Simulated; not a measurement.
We consider CsCl-type ScAg, described by PBE-D3(BJ) (plane waves, PAW).

Run with plane-wave cutoff 500 eV, no spin polarisation, scalar-relativistic PAW data made under PBE.

Computed at the level's own relaxed cell.

Q: What does this level give for the volume per atom and lattice parameter a?

A: 
volume per atom: 19.38 Å³/atom
lattice parameter a: 3.384 Å

Static lattice: no zero-point or thermal effects.

The result took very roughly 50 core-seconds.
